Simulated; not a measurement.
The starting structures come from a database of crystals and need not be the phases stable at ambient conditions.

The decay constant κ of evanescent states in the gap governs leakage through a thin film.

Given:

```
MoS2
1.0
    3.14949     0.00000     0.00000
   -1.57474     6.99399     1.64925
    1.57475     0.42850     2.69367
Mo S
1 2
Cartesian
  0.00000   0.00000   0.00000
  0.00000   5.58948   2.79329
  1.57475   1.69018   0.65174
```

Space group of this cell: P-6m2. The cell was relaxed by PBE-D3(BJ); by r2SCAN its mean pressure is 2.3 GPa.

Transport runs along the normal of the first two printed cell vectors, the (101) plane of the conventional cell.

The gap is the functional's own, uncorrected, and κ follows it; spin-orbit coupling is left out. Mid-gap values are interpolated between the computed energies. The smallest κ is sought on a coarse 10×4 mesh of in-plane wavevectors, so the true minimum may lie somewhat lower.

Problem. Predict the band gap and the smallest decay constant κ at mid-gap from r2SCAN run with an electronic-structure code.

Solution. Gap 1.31 eV on a 12×12×12 mesh; κ = 0.231 1/Å, at (-0.300, 0.250) of the in-plane reciprocal vectors. At the zone centre, at the nearest computed energy, the slowest state has κ = 0.33 1/Å.
